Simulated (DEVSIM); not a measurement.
Device: TiN/AlN/n-Si capacitor, at 500 K.

```tsv
layer (left to right)	material	thickness (nm)	Nd (cm⁻³)
1	AlN	10.0	-
2	Si	1500	1.4e17
```

Metal gate on the left, work function 4.7 eV. Fixed charge at the semiconductor interface -7.6e11 cm⁻² (in units of +e); no interface traps.

This is a model device: material constants are rounded textbook-type values typed into the input, and sizes, dopings and lifetimes were drawn at random. Values at 300 K; Nc and Nv go as T^1.5, mobilities as T to minus their exponent, the gap by Varshni's rule with the affinity fixed.

| parameter | AlN | Si |
|---|---|---|
| gap (eV) | 6.1 | 1.124 |
| affinity (eV) | 1.9 | 4.05 |
| permittivity | 8.5 | 11.7 |
| Nc (cm⁻³) | - | 2.86e19 |
| Nv (cm⁻³) | - | 3.1e19 |
| Varshni α (eV/K) | - | 0.000473 |
| Varshni β (K) | - | 636 |

Simulated with DEVSIM: 1D Poisson equation in equilibrium, Boltzmann statistics, complete ionisation; no quantum confinement or tunnelling. Metal contacts follow the ideal Schottky-Mott rule: no Fermi-level pinning, no interface dipoles.

Give the band bending (positive: bands bend down) and minority sheet density.


```json
[
 {"Vg (V)": "-1.5", "ψs (V)": "-0.798", "minority carriers (cm⁻²)": "4.8e12"},
 {"Vg (V)": "-1.2", "ψs (V)": "-0.775", "minority carriers (cm⁻²)": "3.5e12"},
 {"Vg (V)": "-0.9", "ψs (V)": "-0.745", "minority carriers (cm⁻²)": "2.2e12"},
 {"Vg (V)": "-0.6", "ψs (V)": "-0.699", "minority carriers (cm⁻²)": "1.1e12"},
 {"Vg (V)": "-0.3", "ψs (V)": "-0.602", "minority carriers (cm⁻²)": "1.7e11"},
 {"Vg (V)": "0", "ψs (V)": "-0.382", "minority carriers (cm⁻²)": "1.6e9"},
 {"Vg (V)": "0.3", "ψs (V)": "-0.154", "minority carriers (cm⁻²)": "< 1e8"},
 {"Vg (V)": "0.6", "ψs (V)": "0.024", "minority carriers (cm⁻²)": "< 1e8"},
 {"Vg (V)": "0.9", "ψs (V)": "0.125", "minority carriers (cm⁻²)": "< 1e8"},
 {"Vg (V)": "1.2", "ψs (V)": "0.181", "minority carriers (cm⁻²)": "< 1e8"},
 {"Vg (V)": "1.5", "ψs (V)": "0.218", "minority carriers (cm⁻²)": "< 1e8"},
 {"Vg (V)": "1.8", "ψs (V)": "0.244", "minority carriers (cm⁻²)": "< 1e8"}
]
```
